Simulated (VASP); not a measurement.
PdIn: energy against strain

PdIn (CsCl type, Pm-3m, 18.073 Å³/atom and stress up to 0.07 GPa in the relaxed cell, cube axes along x, y and z) under an equal strain ε along x and y, with z held. PBE in VASP (plane waves, PAW), 480 eV, 14×14×14 Γ-centred mesh, Methfessel-Paxton smearing 0.10 eV; ions are relaxed, or left where forces stay under 0.02 eV/Å, within the symmetry of each cell. Against the start cell, which lies near the measured one, the relaxed cell differs by 5.3 % in volume; the values below rest on it.

Here s stands for strain and y for E less E0.

| strain (%) | E less E0 (meV/atom) |
|---|---|
| -1.50 | 5.74 |
| -1.00 | 2.41 |
| -0.50 | 0.54 |
| 0.00 | 0.00 |
| 0.50 | 0.66 |
| 1.00 | 2.46 |
| 1.50 | 5.42 |
| 3.00 | ? |

### Question
Fit y against s with a parabola, and predict the withheld value at s = 3.00.

### Answer
Least squares gives y = -0.024 - 0.0529·s + 2.4857·s². Residuals (row less fit): 0.092, -0.105, -0.084, 0.024, 0.089, 0.051, -0.069; standard error 0.103 (degrees of freedom: 4). Twice the quadratic coefficient over the volume, 2 × 2.4857 meV × 10⁴ × 0.1602 / 18.073 Å³, is the elastic constants 2(C11 + C12) = about 440 GPa. At the withheld row, y = -0.024 - 0.0529 × 3.0 + 2.4857 × 3.0² = 22.189 meV/atom. The calculation gives 21.02 meV/atom, 1.169 meV/atom below the prediction (5.6 % of the range of y in the table). The row lies outside the fitted rows, so this is an extrapolation. From the scatter of the fitted rows alone, a prediction at this place has a standard error of 0.393 meV/atom, so the miss is 3.0 times that.

A polynomial of degree 3 through the 12 other runs of the series gives 20.61 there. In a metal these values are sensitive to mesh and smearing; energies are taken to zero smearing, stresses follow the free energy. The runs aren't spin-polarised. For PdIn: the electron count is odd and the run is not spin-polarised, which forces a metal. Rows are the converged runs of the series near zero and its far end, less any whose ions stayed unrelaxed beside relaxed ones; series whose fitted rows scatter by over a few per cent of the range, as at a crossing or softening among them, aren't shown in this form. Most that stay on the fit to the last digits aren't either.
